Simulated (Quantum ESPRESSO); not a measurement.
Output of a Quantum ESPRESSO run (abridged):

```
     Message from routine setup:
     using ibrav=0 with symmetry is DISCOURAGED, use correct ibrav instead
     G-vector sticks info
     --------------------
     sticks:   dense  smooth     PW     G-vecs:    dense   smooth      PW
     Sum        3681    3681    995               144387   144387   20125

     bravais-lattice index     =            0
     lattice parameter (alat)  =      10.6470  a.u.
     unit-cell volume          =    1363.9141 (a.u.)^3
     number of atoms/cell      =           16
     number of atomic types    =            3
     number of electrons       =       136.00
     number of Kohn-Sham states=           72
     kinetic-energy cutoff     =      85.0000  Ry
     charge density cutoff     =     340.0000  Ry
     scf convergence threshold =      1.0E-10
     mixing beta               =       0.4000
     number of iterations used =            8  plain     mixing
     Exchange-correlation= PBE
                           (   1   4   3   4   0   0   0)

     crystal axes: (cart. coord. in units of alat)
               a(1) = (   1.000000   0.000000   0.000000 )
               a(2) = (   0.000000   1.201405   0.000000 )
               a(3) = (   0.000000   0.000000   0.940636 )

     reciprocal axes: (cart. coord. in units 2 pi/alat)
               b(1) = (  1.000000  0.000000  0.000000 )
               b(2) = (  0.000000  0.832359  0.000000 )
               b(3) = (  0.000000  0.000000  1.063110 )

     ./Mg.upf
     Pseudo is Norm-conserving, Zval = 10.0
     Using radial grid of 1510 points,  4 beta functions with:

     ./Ge.upf
     Pseudo is Norm-conserving + core correction, Zval = 14.0
     Using radial grid of 1560 points,  6 beta functions with:

     ./N.upf
     Pseudo is Norm-conserving + core correction, Zval =  5.0
     Using radial grid of 1058 points,  4 beta functions with:

     atomic species   valence    mass     pseudopotential
   [... lines left out ...]
        12        N      tau(  12) = (  0.1006900  0.6438600  0.4056400  )
        13        N      tau(  13) = (  0.5597200  0.3932600  0.3671000  )
        14        N      tau(  14) = (  0.4402800  0.6067400  0.8671000  )
        15        N      tau(  15) = (  0.9402800  0.8932600  0.8671000  )
        16        N      tau(  16) = (  0.0597200  0.1067400  0.3671000  )

     number of k points=     8
                       cart. coord. in units 2pi/alat
        k(    1) = (   0.0000000   0.0000000   0.0000000), wk =   0.0740741
        k(    2) = (   0.0000000   0.0000000   0.3543701), wk =   0.1481481
        k(    3) = (   0.0000000   0.2774529   0.0000000), wk =   0.1481481
        k(    4) = (   0.0000000   0.2774529   0.3543701), wk =   0.2962963
        k(    5) = (   0.3333333   0.0000000   0.0000000), wk =   0.1481481
        k(    6) = (   0.3333333   0.0000000   0.3543701), wk =   0.2962963
        k(    7) = (   0.3333333   0.2774529   0.0000000), wk =   0.2962963
        k(    8) = (   0.3333333   0.2774529   0.3543701), wk =   0.5925926

     Dense  grid:   144387 G-vectors     FFT dimensions: (  64,  80,  60)

     Initial potential from superposition of free atoms

     starting charge     135.9934, renormalised to     136.0000
     Self-consistent Calculation

     iteration #  1     ecut=    85.00 Ry     beta= 0.40
     Davidson diagonalization with overlap

---- Real-time Memory Report at c_bands before calling an iterative solver
           342 MiB given to the printing process from OS
           292 MiB allocation reported by mallinfo(arena+hblkhd)
------------------
     ethr =  1.00E-02,  avg # of iterations =  2.9

     total energy              =   -1355.24502171 Ry
     estimated scf accuracy    <       4.53308812 Ry

     iteration #  2     ecut=    85.00 Ry     beta= 0.40
     Davidson diagonalization with overlap

---- Real-time Memory Report at c_bands before calling an iterative solver
           401 MiB given to the printing process from OS
           341 MiB allocation reported by mallinfo(arena+hblkhd)
------------------
     ethr =  3.33E-03,  avg # of iterations =  2.1

     total energy              =   -1356.36636485 Ry
     estimated scf accuracy    <       0.16825072 Ry

     iteration #  3     ecut=    85.00 Ry     beta= 0.40
   [... lines left out ...]
------------------
     ethr =  1.24E-04,  avg # of iterations =  8.0

     total energy              =   -1356.36416547 Ry
     estimated scf accuracy    <       0.05396561 Ry

   [... 9 blocks of this kind left out ...]

     iteration # 13     ecut=    85.00 Ry     beta= 0.40
     Davidson diagonalization with overlap

---- Real-time Memory Report at c_bands before calling an iterative solver
           471 MiB given to the printing process from OS
           376 MiB allocation reported by mallinfo(arena+hblkhd)
------------------
     ethr =  8.01E-13,  avg # of iterations =  4.0

     total energy              =   -1356.37391685 Ry
     estimated scf accuracy    <          1.9E-10 Ry

     iteration # 14     ecut=    85.00 Ry     beta= 0.40
     Davidson diagonalization with overlap

---- Real-time Memory Report at c_bands before calling an iterative solver
           471 MiB given to the printing process from OS
           376 MiB allocation reported by mallinfo(arena+hblkhd)
------------------
     ethr =  1.43E-13,  avg # of iterations =  2.0
     End of self-consistent calculation

          k = 0.0000 0.0000 0.0000 ( 18083 PWs)   bands (ev):

   -65.4388 -65.4381 -65.4381 -65.4374 -32.2469 -32.2441 -32.2427 -32.2372
   -32.2314 -32.2275 -32.2246 -32.2231 -32.2075 -32.2050 -32.2040 -32.2014
   -15.8230 -15.8214 -15.8107 -15.7962 -15.7955 -15.7801 -15.7787 -15.7579
   -15.7561 -15.7454 -15.7440 -15.7388 -15.7156 -15.7062 -15.7024 -15.6944
   -15.6936 -15.6920 -15.6881 -15.6826  -7.5409  -6.2100  -6.0824  -4.8213
    -4.8186  -4.6508  -4.5476  -4.5371  -0.4212   1.1252   1.7717   3.2577
     3.4429   3.5467   3.6044   3.7913   4.6043   4.6491   5.0339   5.5839
     6.1602   6.1862   6.3704   6.4329   6.5843   6.6250   7.3364   7.3601
     7.4002   7.6332   7.7683   7.8486  10.1594  12.4138  12.9578  13.1489

     occupation numbers
     1.0000   1.0000   1.0000   1.0000   1.0000   1.0000   1.0000   1.0000
     1.0000   1.0000   1.0000   1.0000   1.0000   1.0000   1.0000   1.0000
     1.0000   1.0000   1.0000   1.0000   1.0000   1.0000   1.0000   1.0000
     1.0000   1.0000   1.0000   1.0000   1.0000   1.0000   1.0000   1.0000
     1.0000   1.0000   1.0000   1.0000   1.0000   1.0000   1.0000   1.0000
     1.0000   1.0000   1.0000   1.0000   1.0000   1.0000   1.0000   1.0000
     1.0000   1.0000   1.0000   1.0000   1.0000   1.0000   1.0000   1.0000
     1.0000   1.0000   1.0000   1.0000   1.0000   1.0000   1.0000   1.0000
     1.0000   1.0000   1.0000   1.0000   0.0000   0.0000   0.0000   0.0000

          k = 0.0000 0.0000 0.3544 ( 18050 PWs)   bands (ev):

   -65.4386 -65.4382 -65.4379 -65.4376 -32.2462 -32.2448 -32.2414 -32.2386
   -32.2301 -32.2268 -32.2267 -32.2247 -32.2062 -32.2045 -32.2037 -32.2020
   -15.8184 -15.8137 -15.8129 -15.7969 -15.7959 -15.7910 -15.7739 -15.7621
   -15.7527 -15.7473 -15.7428 -15.7402 -15.7096 -15.7025 -15.7007 -15.6979
   -15.6950 -15.6944 -15.6884 -15.6846  -7.2017  -6.4396  -5.8744  -5.0604
    -4.8945  -4.7644  -4.6901  -4.6771  -0.0652   0.9431   1.8617   2.5571
     3.7631   3.7714   3.8055   4.5472   4.5514   4.8778   5.1795   5.4321
     5.7806   6.2145   6.2421   6.5872   6.8471   6.9593   7.0369   7.2325
   [... lines left out ...]
     highest occupied, lowest unoccupied level (ev):     7.8486   10.1594
!    total energy              =   -1356.37391685 Ry
   [... lines left out ...]
     atom    4 type  1   force =     0.00124385    0.00172138    0.00084196
     atom    5 type  2   force =    -0.00128564   -0.00144419    0.00018531
     atom    6 type  2   force =     0.00128564    0.00144419    0.00018531
     atom    7 type  2   force =     0.00128564   -0.00144419    0.00018531
     atom    8 type  2   force =    -0.00128564    0.00144419    0.00018531
     atom    9 type  3   force =     0.00199745   -0.00252796    0.00185727
     atom   10 type  3   force =    -0.00199745    0.00252796    0.00185727
     atom   11 type  3   force =    -0.00199745   -0.00252796    0.00185727
     atom   12 type  3   force =     0.00199745    0.00252796    0.00185727
     atom   13 type  3   force =    -0.00089881    0.00311836   -0.00288454
     atom   14 type  3   force =     0.00089881   -0.00311836   -0.00288454
     atom   15 type  3   force =     0.00089881    0.00311836   -0.00288454
     atom   16 type  3   force =    -0.00089881   -0.00311836   -0.00288454

     Total force =     0.012911     Total SCF correction =     0.000005

          total   stress  (Ry/bohr**3)                   (kbar)     P=      -59.13
  -0.00040178   0.00000000   0.00000000          -59.10        0.00        0.00
   0.00000000  -0.00041914   0.00000000            0.00      -61.66        0.00
   0.00000000   0.00000000  -0.00038493            0.00        0.00      -56.63

   JOB DONE.
```

Write an input that gives this output.

Other spellings and defaults could give the same log, and not every line can be read from it. The input that was run (DFT, PBE, plane waves, PseudoDojo standard norm-conserving (PBE) pseudopotentials):

```fortran
&control
   calculation = 'scf',
   prefix = 'pwscf',
   outdir = './tmp/',
   pseudo_dir = './',
   verbosity = 'high',
   tprnfor = .true.,
   tstress = .true.,
/
&system
   ibrav = 0,
   nat = 16,
   ntyp = 3,
   ecutwfc = 85,
   occupations = 'fixed',
   nbnd = 72,
/
&electrons
   conv_thr = 1.0d-10,
   mixing_beta = 0.4,
/
ATOMIC_SPECIES
Mg    24.3050  Mg.upf
Ge    72.6300  Ge.upf
N     14.0070  N.upf
CELL_PARAMETERS bohr
  10.646951312     0.000000000     0.000000000
   0.000000000    12.791302914     0.000000000
   0.000000000     0.000000000    10.014907843
ATOMIC_POSITIONS angstrom
Mg    3.297652777    5.936566237    5.297965108
Mg    2.336471223    0.832299763    2.648134608
Mg    5.153533223    2.552133237    2.648134608
Mg    0.480590777    4.216732763    5.297965108
Ge    0.413995432    0.851658720    0.040171430
Ge    5.220128568    5.917207280    2.690001930
Ge    2.403066568    4.236091720    2.690001930
Ge    3.231057432    2.532774280    0.040171430
N     3.384361946    5.795096937    2.149754488
N     2.249762054    0.973769063    4.799584988
N     5.066824054    2.410663937    4.799584988
N     0.567299946    4.358202063    2.149754488
N     3.153531885    2.661924243    1.945505553
N     2.480592115    4.106941757    4.595336053
N     5.297654115    6.046357243    4.595336053
N     0.336469885    0.722508757    1.945505553
K_POINTS automatic
3 3 3  0 0 0
```

The starting cell comes from a database of computed structures (which also holds hypothetical and non-ambient phases and stackings), without a prior relaxation at this level. Its lattice was rescaled by a random factor within 2.5 % of one. With a pressure of about -6 GPa the cell is away from its equilibrium volume at this level.
